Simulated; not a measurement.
Substrate model: beta-cristobalite SiO2(111) with single silanols, 2x2 cell, lowest Si atoms H-capped and held; cell 10.3 x 10.3 Å at 60°; in-plane lattice constant set by hand; about 7 Å thick over the host's atoms, 24 atoms held. The numbers are results of PBE-D3(BJ) (plane waves to 420 eV, PAW), not measurements. Sampling: 1x1x1 k points. The slab states were run without spin polarisation. Results hold for this slab, coverage and mesh. Energies are static: no zero-point or thermal part. Each state was relaxed from one prepared geometry.

One TMB a cell is brought to beta-cristobalite SiO2(111) with single silanols. Relaxed result near the molecule:

| atom | x (Å) | y (Å) | z (Å) |
|---|---|---|---|
| O(28) | 11.133 | 5.184 | 7.478 |
| O(48) | 10.067 | -0.419 | 9.164 |
| H(49) | 9.954 | 0.307 | 9.800 |
| O(50) | 7.628 | 4.252 | 9.264 |
| H(51) | 6.801 | 4.134 | 9.754 |
| O(52) | 12.853 | 4.115 | 9.205 |
| H(53) | 12.348 | 4.625 | 9.857 |
| H(55) | 9.288 | 8.314 | 9.493 |
| B(a0) | 9.156 | 3.897 | 11.149 |
| C(a1) | 7.958 | 3.883 | 12.177 |
| H(a2) | 7.386 | 4.822 | 12.199 |
| H(a3) | 7.265 | 3.036 | 12.067 |
| H(a4) | 8.399 | 3.786 | 13.186 |
| C(a5) | 9.696 | 2.521 | 10.581 |
| H(a6) | 8.859 | 1.846 | 10.346 |
| H(a7) | 10.351 | 2.628 | 9.705 |
| H(a8) | 10.294 | 2.041 | 11.378 |
| C(a9) | 10.021 | 5.206 | 10.968 |
| H(a10) | 10.314 | 5.364 | 9.920 |
| H(a11) | 9.546 | 6.127 | 11.332 |
| H(a12) | 10.955 | 5.088 | 11.550 |

Question: What is the adsorption energy against the free TMB and the slab before, and how much of it is dispersion?

Answer: -0.42 eV (negative: bound); the D3 term gives -0.38 eV of it. Its closest contacts to the rest of the cell: H(a6)...H(49) 1.97 Å, H(a10)...H(53) 2.17 Å, H(a12)...H(53) 2.24 Å.

Here TMB is trimethylboron. The cristobalite slab is an idealised model of a hydroxylated silica surface, not a relaxed bulk phase.
